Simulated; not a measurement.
NbC, pressure series

Take NbC in the rock salt structure (space group Fm-3m, No. 225; a = 4.482 Å) as the base.

Cell and atoms are relaxed at each pressure.

Calculations: r2SCAN (PAW; 500 eV plane waves; spin-orbit coupling left out).

Notes on the quantities. enthalpy: H = E + PV relative to the base's energy.

```csv
change,density,enthalpy,shortest interatomic distance
base,7.74 g/cm³,–,2.241 Å
pressure −2 GPa,7.69 g/cm³,-0.14 eV/atom,2.246 Å
pressure −1 GPa,7.72 g/cm³,-0.07 eV/atom,2.243 Å
pressure 1.8 GPa,7.78 g/cm³,+0.13 eV/atom,2.237 Å
pressure 4.2 GPa,7.84 g/cm³,+0.29 eV/atom,2.231 Å
pressure 9 GPa,7.96 g/cm³,+0.62 eV/atom,2.221 Å
pressure 18 GPa,(withheld),+1.23 eV/atom,(withheld)
pressure 30 GPa,8.40 g/cm³,+2.02 eV/atom,2.181 Å
pressure 45 GPa,8.68 g/cm³,+2.97 eV/atom,2.157 Å
pressure 60 GPa,8.93 g/cm³,+3.90 eV/atom,2.136 Å
```

Q: What belongs in the blanks?

A: 
- pressure 18 GPa, density: 8.15 g/cm³
- pressure 18 GPa, shortest interatomic distance: 2.202 Å

Load acts through the strain it causes; cell and atoms are relaxed under it. Stability against distortions was not tested. Competing high-pressure phases were not computed. All final runs are without spin polarisation. An odd electron count without spin: NbC.
